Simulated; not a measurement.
Take MoP (space group P-6m2, No. 187; a = 3.2416 Å, c = 3.1941 Å) as the base. Axes: x lies along a and z along c of the hexagonal cell.

Method: PBE, no spin-orbit coupling.

Strains are applied to the cell and any free atomic positions relax; under stress the whole cell relaxes.

One change was made to it. Results:

```csv
quantity,base,after
shortest interatomic distance,4.649 bohr,4.629 bohr
energy relative to the base (free energy F),0 meV/atom,+7.3 meV/atom
```

Task: Which change produced these results?
A. uniaxial stress, 2 GPa compression along x
B. isotropic strain −2.17 %
C. uniaxial stress, 0.5 GPa compression along x
D. uniaxial stress, 8 GPa compression along z

Result: D, uniaxial stress, 8 GPa compression along z. For comparison, the energy relative to the base in the other runs: isotropic strain −2.17 % gives +46 meV/atom; uniaxial stress, 2 GPa compression along x gives +0.6 meV/atom; uniaxial stress, 0.5 GPa compression along x gives 0.0 meV/atom.

Without a gap, meshes like the base's 16×16×15 leave anisotropic stresses uncertain by several tenths of a GPa, and small strain energies with them. Stability under load was not tested beyond the relaxation. The final runs are not spin-polarised. An odd electron count without spin: MoP.
